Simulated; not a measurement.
Cu3N, pressure series

Base system: Cu3N (space group Pm-3m, No. 221; a = 3.7872 Å).

Cell and atoms are relaxed at each pressure.

Computed with r2SCAN (plane waves to 500 eV, PAW, scalar-relativistic without spin-orbit coupling).

Two rows of this table had their results exchanged by mistake.

```
pressure           volume per atom (Å³)  shortest distance (Å)  band gap
-----------------  --------------------  ---------------------  --------
pressure −2 GPa                   12.37                  1.835      zero
pressure −1 GPa                   13.69                  1.899   0.26 eV
pressure 0.9 GPa                  13.49                  1.889   0.21 eV
pressure 9 GPa                    12.78                  1.856      zero
pressure 15 GPa                   13.80                  1.904   0.29 eV
pressure 22.5 GPa                 11.93                  1.814      zero
pressure 30 GPa                   11.57                  1.795      zero
```

Question: Which two?

Answer: The rows for pressure −2 GPa and pressure 15 GPa: the volume has to fall steadily with pressure, so 13.80 Å³ belongs to pressure −2 GPa and 12.37 Å³ to pressure 15 GPa.

A case with no gap was solved on a k-mesh chosen for an insulator, which is coarse for it. Load acts through the strain it causes; cell and atoms are relaxed under it. No phonon test of stability was made. Competing high-pressure phases were not computed. All final runs are without spin polarisation. Gaps under 0.05 eV, about the width of the smearing, are given as zero. A zero or small gap of Cu3N can be the functional's error rather than a property of the material.

The program is a quantum-chemistry and plane-wave code.
